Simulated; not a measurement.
Start from LiCl in the rock salt structure (space group Fm-3m, No. 225).

```
CELL_PARAMETERS angstrom
      0.00000     2.57519     2.57519
      2.57519     0.00000     2.57519
      2.57519     2.57519     0.00000
ATOMIC_POSITIONS crystal
  Li 0.00000 0.00000 0.00000
  Cl 0.50000 0.50000 0.50000
```

Cartesian axes are those of the cell as printed.

Computed with an electronic-structure code, PBE, PAW, cutoff 420 eV, without spin-orbit coupling.

For the base:

| Property | Value |
|---|---|
| Pressure | 0.00 GPa |
| Band gap | 6.26 eV |

It is then changed as follows: biaxial strain −1.50 %, plane normal [001], relaxed out of plane (Cartesian); in-plane vectors clamped, the third vector and the atoms free.

How does this affect the ratio −ε⊥/ε∥, pressure, energy relative to the base and band gap?

The ratio −ε⊥/ε∥ comes out as 0.88; the pressure (mean of the normal stresses, compression positive) goes from zero to 0.62 GPa; the energy grows by 1.4 meV/atom; the band gap rises by 0.05 eV, from 6.26 eV to 6.31 eV.

Whether these cells are dynamically stable was not tested.
